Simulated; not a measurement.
**Energy of one spin order of Fe (bcc, Im-3m) over another: levels of theory**

Subject: the energy of one spin order of Fe (bcc, Im-3m) over another. The value is E(A) − E(B), in meV per atom.

A: Fe (bcc, Im-3m), 2 atoms in the cell; spin state with PBE: moments up on 1 and down on 1 atoms, net moment 0.0 μB a cell.
```xyz
2
Lattice="2.7928 0.0000 0.0000 0.0000 2.7928 0.0000 0.0000 0.0000 2.7928" Properties=species:S:1:pos:R:3 pbc="T T T"
Fe     0.0000     0.0000     0.0000
Fe     1.3964     1.3964     1.3964
```
Directions of the spins, in the order of the atoms (0 for none): + -.

B: Fe (bcc, Im-3m), 1 atom in the cell; spin state with PBE: net moment 2.2 μB a cell.
```
Fe
1.0
   -1.41597     1.41597     1.41597
    1.41597    -1.41597     1.41597
    1.41597     1.41597    -1.41597
Fe
1
Direct
  0.00000   0.00000   0.00000
```

Method: PAW, neutral cells at 0 K with nuclei at rest, on structures from PBE. The program runs with its default PAW set. Other levels take these structures, unless marked own geometry. The lattices are those relaxed with PBE, so at other levels the solids can be strained, which adds to the spread. A dispersion term (D3(BJ), or D4 for r2SCAN) was computed beside these levels and is taken off wherever the name lacks it. No search over spin orders was made beyond those shown. The state moves with the level: B has a net moment of 2.6 μB with r2SCAN+D4 and 2.2 μB with PBE. The state moves with the level: B has a net moment of 2.6 μB with r2SCAN (own geometry) and 2.2 μB with PBE.

| Method | value (meV/atom) |
|---|---|
| PBE | 439 |
| PBE+D3(BJ) | 424 |
| LDA | 318 |
| PBEsol | [?] |
| RPBE | 479 |
| r2SCAN+D4 | 743 |
| r2SCAN (own geometry) | 718 |

Some entries are withheld; supply them.


- PBEsol, value (meV/atom): 398

The levels span 425 meV/atom, from LDA (318) to r2SCAN+D4 (743).

Rough cost of one single point on cell A, against PBEsol's on the same shared machine and with each level's own mesh and cutoff: r2SCAN about 3 times.
